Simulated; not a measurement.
# H on the 1x1 (111) surface of fcc Ag, one in a 1x1 cell, started at the site 'hollow Ag-Ag-Ag over Ag at depth 4.7 Å'

All values below come from PBE (plane waves to 420 eV, PAW).

Set-up: 5 atoms, 7.1 Å thick at the start under the adsorbate (thin: gaps and levels are the slab's own); mesh 12x12x1; 0.1 eV smearing; dipole correction on; 2 atoms held, the rest relaxed; symmetry of the start imposed; no spin, no spin-orbit, no U, no dispersion correction. At the end it is bonded to 3 Ag. In PBE it is, or lies within 0.03 eV of, the lowest of the starts that converged.

```yaml
adsorption energy against ½ H2(g): 0.26 eV
work_function_of_the_top_face: 4.91 eV
change_of_the_work_function: 0.47 eV
change_of_the_step_from_the_bottom_to_the_top_vacuum_level_against_the_clean_slab: 0.46 eV
energy_released_by_relaxation: 0.018 eV
height of the binding atom over the mean of the host atoms within 0.3 Å of the top one: 0.804 Å
nearest_host_atoms_of_the_binding_atom: Ag at 1.87 Å, Ag at 3.71 Å, Ag at 5.67 Å
largest_move_of_a_host_atom: 0.13 Å
cost: about 40 core-seconds (a rough figure)
```

A negative adsorption energy means that the adsorbate is more stable on the surface than in its reference.
